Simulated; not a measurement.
# How the smallest direct gap on the k points sampled of MgIn₂O₄ (Imma, No. 74, 14 atoms in the cell; start mp-676338) moves with the method

No measured value is used here.

| level (code) | value (eV) | cell (Å³/atom) |
|---|---|---|
| LDA | 1.51 | 12.15 |
| PBEsol | 1.39 | 12.54 |
| PBEsol+SOC | 1.39 | 12.54 |
| dielectric-dependent PBEsol hybrid | 3.32 | 12.54 |
| PBE0 | 3.67 | 12.54 |

Computed values are for a static lattice. Levels without +SOC have no spin–orbit coupling; where heavier elements are present it shifts gaps, mostly down, and can invert bands.  The dielectric-dependent PBEsol hybrid took an exact-exchange fraction of 0.221 (1/ε∞ as computed). Values are at the PBEsol cell; LDA at the level's own relaxed cell. Cutoffs and k meshes differ between the levels. The program's density-functional and Hartree–Fock values are scalar-relativistic unless marked +SOC, with PAW data made under PBE.

A start named mp-… is a Materials Project structure, which need not be a measured phase.

The program is a code for electronic structure.
